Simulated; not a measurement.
```xyz
32
Lattice="8.4829 0.0001 0.0005 -4.2414 7.3467 0.0004 0.0009 0.0013 13.8227" Properties=species:S:1:pos:R:3 pbc="T T T"
Cd    -0.0017     2.4455    -0.1333
Cd    -0.0536     2.4249     6.9872
Cd    -2.1234     6.1223    -0.0393
Cd    -2.1755     6.0850     7.0082
Cd     4.2436     2.4469    -0.1046
Cd     4.2949     2.4876     6.9604
Cd     2.1235     6.1265    -0.0092
Cd     2.1741     6.1469     6.9841
Cd     2.1185     1.1592     3.4152
Cd     2.1274     1.2255    10.3412
Cd    -0.0016     4.9634     3.3920
Cd     0.0066     4.9056    10.3704
Cd     6.3643     1.1605     3.5262
Cd     6.3581     1.2194    10.3644
Cd     4.2428     4.9616     3.4956
Cd     4.2379     4.8986    10.3936
Se    -0.0178     2.4468     2.5336
S     -0.0069     2.4526     9.5594
S     -2.1367     6.1065     2.5419
S     -2.1277     6.1117     9.5699
Se     4.2588     2.4625     2.5686
S      4.2516     2.4624     9.5362
S      2.1364     6.1265     2.5786
S      2.1313     6.1214     9.5483
Se     2.1256     1.2188     6.0830
S      2.1277     1.2136    12.9143
Se     0.0049     4.9110     6.0617
S      0.0076     4.9176    12.9490
S      6.3577     1.2129     6.1031
S      6.3574     1.2071    12.9269
S      4.2364     4.9061     6.0781
S      4.2360     4.9099    12.9611
```

The mixing enthalpy is taken against the end members in the wurtzite type, relaxed in the same cell and mesh.

Computed with PBE (plane waves to 420 eV, PAW). No spin–orbit coupling; PBE gaps are too small against experiment. Its k-point mesh 4×4×2, Fermi–Dirac width 0.01 eV.

**Question.** Give the composition and order of this alloy cell, and its volume, bond lengths, mixing enthalpy and gap.

**Answer.** A 32-atom cell of Cd(S,Se) started in the wurtzite structure, site fractions S 0.750, Se 0.250, short-range order +0.06 in the first shell of the mixed sites (0 is random, a negative value favours unlike neighbours), space group P1 at the end.
| Item | Result |
|---|---|
| volume per atom | 26.92 Å³ |
| Cd–S bonds | 2.576 Å on average, from 2.554 to 2.588 (48) |
| Cd–Se bonds | 2.658 Å on average, from 2.645 to 2.673 (16) |
| mixing enthalpy per site of the mixed sublattice | 10 meV |
| departure of the mean lattice parameter from Vegard's line | under 0.15 %, inside the noise of the relaxations |
| PBE gap over the mesh and listed points off it | 0.86 eV |
| gap bowing from this cell (PBE) | 0.6 eV |
